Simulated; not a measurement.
# Ag, response to strain

The parent structure is Ag in the fcc (Cu type) structure (space group Fm-3m, No. 225; relaxed with 0.1 eV smearing).

```yaml
crystal:
  lattice:
    - [0.00000, 2.02691, 2.02691]
    - [2.02691, 0.00000, 2.02691]
    - [2.02691, 2.02691, 0.00000]
  atoms:
    - { symbol: Ag, position: [0.00000, 0.00000, 0.00000] }
```

Cartesian axes are those of the cell as printed.

Strains are applied to the cell and any free atomic positions relax; under biaxial strain the out-of-plane vector relaxes too.

Method: PBEsol/PAW, without spin-orbit coupling.

Candidates:
(a) biaxial strain +1.25 %, plane normal [111], relaxed out of plane
(b) biaxial strain +1.67 %, plane normal [111], relaxed out of plane
(c) biaxial strain +0.42 %, plane normal [111], relaxed out of plane

Order them by out-of-plane strain, lowest first.

(b) biaxial strain +1.67 %, plane normal [111], relaxed out of plane (-1.42 %), (a) biaxial strain +1.25 %, plane normal [111], relaxed out of plane (-1.06 %), (c) biaxial strain +0.42 %, plane normal [111], relaxed out of plane (-0.36 %)

Stability against distortions was not tested.
